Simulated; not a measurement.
zinc blende AlAs, (110) cell, strained to Si (held in plane at the lattice of Si): strain -4.49 and -4.56 % in plane, +3.21 % along the normal after relaxing.

```yaml
crystal:
  lattice:
    - [3.86904, 0.00000, 0.00000]
    - [0.00000, 5.46735, 0.00000]
    - [0.00000, 0.00000, 4.18087]
  atoms:
    - { symbol: Al, position: [0.00000, 0.99319, 0.00000] }
    - { symbol: As, position: [0.50000, 0.25681, 0.00000] }
    - { symbol: Al, position: [0.50000, 0.49319, 0.50000] }
    - { symbol: As, position: [0.00000, 0.75681, 0.50000] }
```

Levels used, each named beside its values: PBE (plane waves to 420 eV, PAW); PBE with spin-orbit coupling (plane waves to 420 eV, PAW); HSE06 (plane waves to 420 eV, PAW); HSE06 with spin-orbit coupling (plane waves to 420 eV, PAW). Geometries and values that name no level are of the first. Values not marked SOC have no spin–orbit coupling; PBE gaps are too small against experiment. Its k-point mesh 8×6×8, Fermi–Dirac width 0.01 eV. HSE06 ran on meshes of its own (5×4×5, 4×3×4); its edges and gaps are taken over the mesh and over extra points off it, mostly where PBE has its edges.

All levels ran on one geometry.

| level | mesh | gap (eV) | valence edge over the mean potential (eV) | conduction edge (eV) |
|---|---|---|---|---|
| PBE | 8×6×8 | 0.68 | 1.71 | 2.39 |
| HSE06 | 5×4×5 | [?] | [?] | [?] |
| PBE+SOC | 8×6×8 | 0.64 | 1.75 | 2.39 |
| HSE06+SOC | 4×3×4 | [?] | [?] | [?] |

Problem. Fill in the missing entries.

Solution. 
- HSE06, gap (eV): 1.29
- HSE06, valence edge over the mean potential (eV): 1.27
- HSE06, conduction edge (eV): 2.56
- HSE06+SOC, gap (eV): 1.25
- HSE06+SOC, valence edge over the mean potential (eV): 1.32
- HSE06+SOC, conduction edge (eV): 2.57
